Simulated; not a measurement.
The reference is W in the bcc (W type) structure (space group Im-3m, No. 229; a = 3.1839 Å; relaxed with 0.1 eV smearing). Axes: x, y, z lie along the cube axes.

The values are results of Kohn–Sham DFT with the PBE functional, run with PAW and 420 eV plane waves, spin-orbit coupling left out, earlier PAW set, not measurements.

Strains are applied to the cell and any free atomic positions relax; under biaxial strain the out-of-plane vector relaxes too.

One change was made to it. Results:

| quantity | base | after |
|---|---|---|
| energy relative to the base (free energy F) | 0 meV/atom | +23 meV/atom |
| pressure | 0.0 GPa | 12.7 GPa |

Task: Which of these changes matches the shifts?
A) biaxial strain −2.27 %, plane normal [001], relaxed out of plane
B) tensor shear ε_xz = +0.86 %
C) isotropic strain −1.28 %
D) biaxial strain +1.11 %, plane normal [110], relaxed out of plane

Result: C, isotropic strain −1.28 %. For comparison, the energy relative to the base in the other runs: biaxial strain +1.11 %, plane normal [110], relaxed out of plane gives +6.3 meV/atom; biaxial strain −2.27 %, plane normal [001], relaxed out of plane gives +30 meV/atom; tensor shear ε_xz = +0.86 % gives +2.1 meV/atom.

Whether these cells are dynamically stable was not tested. All final runs are without spin polarisation.
